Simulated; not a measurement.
OH on the 1x1 (110) surface of bcc Mo, one in a 2x2 cell, energies for each (28.3 Å²). Energies are against H2O(g) − ½ H2(g), without zero-point or thermal terms; each row is named by its start. No converged result for: 1 more start.

These are PBE (plane waves to 420 eV, PAW) values and carry that method's errors.

Slab: 18 atoms, 6.5 Å thick at the start under the adsorbate (thin: gaps and levels are the slab's own); k 6x6x1, smearing 0.1 eV, dipole-corrected; 8 atoms held, the rest relaxed; each run with such symmetry as its start has; no spin, no spin-orbit, no U, no dispersion correction.

A negative adsorption energy means that the adsorbate is more stable on the surface than in its reference. Starts that drift may end in the same place. Heights count from the host atoms within 0.3 Å of the top one.

| starting site | E_ads (eV) | height (Å) | nearest host atom (Å) | bonded to | Δ work function (eV) | lateral drift (Å) |
|---|---|---|---|---|---|---|
| hollow Mo-Mo-Mo | -1.15 | 1.41 | Mo 2.15 | 3 Mo | -1.47 | 0.2 |
| bridge Mo-Mo (span 2.7 Å) | -1.01 | 1.70 | Mo 2.13 | 2 Mo | -0.66 | 0.1 |
| bridge Mo-Mo (span 3.2 Å) | -1.15 | 1.41 | Mo 2.15 | 3 Mo | -1.47 | 0.7 |
